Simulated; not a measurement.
Subject: the energy of the reaction as written. Reaction: cell B + 4 C (graphite) → cell A. Negative: the products are lower in energy.

Cell A: a periodic stack of composition Ni6C6, 6.43 g/cm³, strained in plane, with a, b and their angle held at those of Ni (fcc, Fm-3m); spin state with PBE: parallel moments, net moment 3.5 μB a cell, k-point mesh 21×21×2.
```yaml
crystal:
  lattice:
    - [2.46070, 0.00000, 0.00000]
    - [-1.23035, 2.13102, 0.00000]
    - [0.00000, 0.00000, 20.88583]
  atoms:
    - { symbol: Ni, position: [0.33333, 0.66667, 0.00105] }
    - { symbol: Ni, position: [0.66667, 0.33333, 0.09707] }
    - { symbol: Ni, position: [0.00000, 0.00000, 0.19300] }
    - { symbol: Ni, position: [0.33333, 0.66667, 0.28933] }
    - { symbol: Ni, position: [0.66667, 0.33333, 0.38526] }
    - { symbol: Ni, position: [0.00000, 0.00000, 0.48129] }
    - { symbol: C, position: [0.00000, 0.00000, 0.58411] }
    - { symbol: C, position: [0.33333, 0.66667, 0.58429] }
    - { symbol: C, position: [0.33333, 0.66667, 0.74075] }
    - { symbol: C, position: [0.66667, 0.33333, 0.74077] }
    - { symbol: C, position: [0.00000, 0.00000, 0.89798] }
    - { symbol: C, position: [0.33333, 0.66667, 0.89821] }
```

Cell B: a periodic stack of composition Ni6C2, 8.23 g/cm³, strained in plane, with a, b and their angle held at those of Ni (fcc, Fm-3m); spin state with PBE: parallel moments, net moment 3.1 μB a cell, k-point mesh 21×21×3.
```yaml
crystal:
  lattice:
    - [2.46070, 0.00000, 0.00000]
    - [-1.23035, 2.13102, 0.00000]
    - [0.00000, 0.00000, 14.47549]
  atoms:
    - { symbol: Ni, position: [0.33333, 0.66667, 0.00696] }
    - { symbol: Ni, position: [0.66667, 0.33333, 0.14575] }
    - { symbol: Ni, position: [0.00000, 0.00000, 0.28424] }
    - { symbol: Ni, position: [0.33333, 0.66667, 0.42307] }
    - { symbol: Ni, position: [0.66667, 0.33333, 0.56157] }
    - { symbol: Ni, position: [0.00000, 0.00000, 0.70036] }
    - { symbol: C, position: [0.00000, 0.00000, 0.84753] }
    - { symbol: C, position: [0.33333, 0.66667, 0.85979] }
```

Reference: C (graphite, P6₃/mmc), 4 atoms in the cell, k-point mesh 18×18×6 on the run's own vectors. Conventional cell: a = 2.465 Å, b = 2.465 Å, c = 6.742 Å, α = 90.00°, β = 90.00°, γ = 120.00°.

Plane-wave PAW calculations with the program, its default PAW set, cutoff 420 eV. The structures are at rest with PBE+D3(BJ), within the held lattices; other levels are single points on them. Neutral cells; Fermi-Dirac smearing of at most 0.10 eV in the solids, energies taken to zero width. The lattices are those relaxed with PBE+D3(BJ) or held as stated, so at other levels the solids can be strained, which adds to the spread. A dispersion term (D3(BJ), or D4 for r2SCAN) was computed beside these levels and is taken off wherever the name lacks it. Static lattices, no vibrational contributions. No structure search was made; lower ones may exist. Spin states are those reached from the starting moments, not proven ground states. No correction for cell size. Cell A has symmetry P3m1 and got no random move, so less symmetric positions, which may lie lower, weren't tried. Cell B has symmetry P-3m1 and got no random move, so less symmetric positions, which may lie lower, weren't tried.

Task: What value does PBE give?

Result: 0.12 eV, for cell B + 4 C (graphite) → cell A.

Task: List the value at the remaining levels and say how far they part.

Result: 
```tsv
Functional	value (eV)	less PBE
PBE+D3(BJ)	0.21	0.09
```

The levels span 0.09 eV, from PBE (0.12) to PBE+D3(BJ) (0.21).
